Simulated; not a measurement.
The parent structure is TaC in the rock salt structure (space group Fm-3m, No. 225; a = 4.4623 Å; relaxed with 0.1 eV smearing). Axes: x, y, z lie along the cube axes.

The values are results of r2SCAN, without spin-orbit coupling, not measurements.

One change was made to it. Results:

```tsv
quantity	base	after
energy relative to the base (free energy F)	0 meV/atom	+30 meV/atom
pressure	0.0 GPa	-15.7 GPa
```

Q: Which change produced these results?
A. biaxial strain −0.66 %, plane normal [001]
B. isotropic strain +1.74 %
C. biaxial strain −3.51 %, plane normal [001]
D. tensor shear ε_xy = −0.62 %

A: B, isotropic strain +1.74 %. For comparison, the energy relative to the base in the other runs: biaxial strain −3.51 %, plane normal [001] gives +81 meV/atom; tensor shear ε_xy = −0.62 % gives +1.0 meV/atom; biaxial strain −0.66 %, plane normal [001] gives +2.6 meV/atom.

In the biaxial runs the cell was relaxed along the plane normal. No symmetry-breaking start was tried, so stability is untested.
